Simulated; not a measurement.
Base system: RhSb in the zinc blende structure (space group F-43m, No. 216; a = 5.855 Å; a hypothetical phase, not in the database extracts checked; relaxed with 0.1 eV smearing). Axes: x, y, z lie along the cube axes.

Computed with r2SCAN (PAW, no spin-orbit coupling).

The change: biaxial strain +1.04 %, plane normal [001], relaxed out of plane (Cartesian); in-plane vectors clamped, the third vector and the atoms free.

Question: What happens to the in-plane stress?

Answer: The mean in-plane stress (compression positive) comes out as 0.0 GPa.

Question: What happens to the ratio −ε⊥/ε∥?

Answer: The ratio −ε⊥/ε∥ is 2.04.

Question: Estimate the effect on the energy relative to the base.

Answer: The energy hardly moves.

The cubic cell, held by symmetry, shows almost no resistance to this tetragonal distortion, so it lies at or near an elastic instability. Stability against other distortions was not tested. All final runs are without spin polarisation.
